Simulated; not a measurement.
A set of cells, compared by their step of the vacuum level across the slab (top less bottom).

Cell A: a slab of composition B2N2 built on BN (zinc blende, F-43m) (111), with 2 atoms on that crystal's sites, 4 atoms, hexagonal cell of 2.55 Å (5.6 Å²), symmetry P3m1, 3.4 Å thick under 16 Å of vacuum, in-plane vectors held at the crystal's; planes from bottom to top: BN × 2; spin state with PBE: run without spin, k-point mesh 14×14×1.
```xyz
4
Lattice="2.5502 0.0000 0.0000 -1.2751 2.2085 0.0000 0.0000 0.0000 19.3914" Properties=species:S:1:pos:R:3 pbc="T T T"
B      0.0000     0.0000     8.0176
N      0.0000     1.4724     8.0164
B      0.0000     1.4724    11.3734
N      1.2751     0.7362    11.3755
```

Cell B: a stack of composition B2N2 on the in-plane vectors of BN (zinc blende, F-43m) (111), but not a cut of that crystal, 4 atoms, hexagonal cell of 2.55 Å (5.6 Å²), symmetry P3m1, 3.4 Å thick under 16 Å of vacuum, so it may be strained; planes from bottom to top: BN × 2; a model cell; spin state with PBE: run without spin, k-point mesh 14×14×1.
```xyz
4
Lattice="2.5502 0.0000 0.0000 -1.2751 2.2085 0.0000 0.0000 0.0000 19.3914" Properties=species:S:1:pos:R:3 pbc="T T T"
B      0.0000     0.0000     8.0180
N      0.0000     1.4724     8.0159
B      1.2751     0.7362    11.3739
N      0.0000     0.0000    11.3750
```

Plane-wave PAW calculations with the program, its default PAW set, cutoff 420 eV, 500 eV for r2SCAN. Both cells are no longer zinc blende: they are two nearly flat BN sheets 3.4 Å apart, as in a bilayer of hexagonal BN, and differ in how the sheets are stacked. The structures are at rest with PBE+D3(BJ), within the held lattices; other levels are single points on them. HSE06 runs on coarser k-point meshes. Neutral cells; Fermi-Dirac smearing of at most 0.05 eV in the solids, energies taken to zero width. The lattices are those relaxed with PBE+D3(BJ) or held as stated, so at other levels the solids can be strained, which adds to the spread. Values are for these cell sizes. A dispersion term ran beside these levels; it doesn't touch the electrons. The step measures the slab's dipole per area along the normal.

**Question.** Give the step of the vacuum level across the slab (top less bottom) (eV) at the level PBE, cell by cell.

**Answer.** 
| system | PBE |
|---|---|
| A | 0.12 |
| B | -0.12 |

With PBE the value of A exceeds that of B by 0.24 eV.

**Question.** And at the other levels?

**Answer.** 
| system | r2SCAN | HSE06 |
|---|---|---|
| A | 0.11 | 0.11 |
| B | -0.11 | -0.11 |

With r2SCAN the value of A exceeds that of B by 0.22 eV. With HSE06 the value of A exceeds that of B by 0.22 eV.
